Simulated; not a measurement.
The structure below, a constructed stacking of GaSe layers, was relaxed with the program, PBEsol-D3(BJ), PAW, cutoff 420 eV, no SOC.

```xyz
8
Lattice="3.7157 0.0000 0.0000 -1.8578 3.2178 0.0000 0.0000 0.0000 15.2853" Properties=species:S:1:pos:R:3 pbc="T T T"
Se     1.8578     1.0726     1.4435
Ga     0.0000     0.0000     2.6151
Ga     0.0000     0.0000     5.0275
Se     1.8578     1.0726     6.1991
Se     0.0000     2.1452     9.0861
Ga     0.0000     0.0000    10.2577
Ga     0.0000     0.0000    12.6701
Se     0.0000     2.1452    13.8418
```

Find the space group and the Wyckoff positions.

Space group P6₃/mmc (No. 194); a = 3.716 Å, b = 3.716 Å, c = 15.285 Å, α = 90.00°, β = 90.00°, γ = 120.00°

```json
[
 {"atom": "Se", "site": "4f", "symmetry": "3m.", "x": "0.6667", "y": "0.3333", "z": "0.0944"},
 {"atom": "Ga", "site": "4e", "symmetry": "3m.", "x": "0.0000", "y": "0.0000", "z": "0.1711"}
]
```

Describe the coordination.

The crystal has 8 atoms in its conventional cell. Cell: a = 3.7157 Å, b = 3.7157 Å, c = 15.2853 Å, α = 90.00°, β = 90.00°, γ = 120.00°. Se is surrounded by 3 Ga at 2.444 Å (trigonal pyramidal). Ga has 3 Se at 2.444 Å and 1 Ga at 2.412 Å (distorted tetrahedral); the Ga–Ga bond joins the two halves of each Se–Ga–Ga–Se layer.

Gaps are Kohn–Sham eigenvalue differences; semilocal functionals usually give less than the measured gap. Relaxations can't break the symmetry they start with, and stability was not tested.
